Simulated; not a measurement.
**Worked sum: formation energy of InMo2N (P6₃/mmc) from the elements**

Consider the formation energy of InMo2N (P6₃/mmc) from the elements. Reaction: In (I4/mmm) + 2 Mo (bcc) + 1/2 N2 (gas) → InMo2N (P6₃/mmc). A negative value means that the right-hand side lies lower. The value is per atom of the solid.

InMo2N (P6₃/mmc), 8 atoms in the cell; this is a structure built by hand that this text hasn't matched to a measured one; spin state with PBE: run without spin. Conventional cell: a = 3.2252 Å, b = 3.2252 Å, c = 13.3855 Å, α = 90.00°, β = 90.00°, γ = 120.00°.

Setting: static, neutral cells (PAW) whose structures rest at the PBE level. The program runs with its default PAW set. Other levels take these structures. The lattices are those relaxed with PBE, so at other levels the solids can be strained. A dispersion term (D3(BJ), or D4 for r2SCAN) was computed beside these levels and is taken off wherever the name lacks it. The runs are scalar-relativistic, without spin-orbit coupling. No Hubbard U is applied.

Total energies of the cells in eV, at zero smearing width. They compare only within one column; the weights balance every element.

```
cell              atoms  weight        r2SCAN
----------------  -----  ------  ------------
InMo2N (P6₃/mmc)      8      +1  -31864.06372
In (I4/mmm)           1      −2   -5611.81083
Mo (bcc)              1      −4   -4967.59646
N2 (gas)              2      −1    -769.61785
```

r2SCAN: (-31864.06372) − 2 × (-5611.81083) − 4 × (-4967.59646) − (-769.61785) = -0.438 eV; dividing by 8 atoms gives -0.05 eV/atom.

What follows from the r2SCAN value: A formula unit of InMo2N has 4 atoms, so it forms with -0.0548 × 4 = -0.219 eV, or -21.1 kJ/mol at 96.485 kJ/mol per eV.
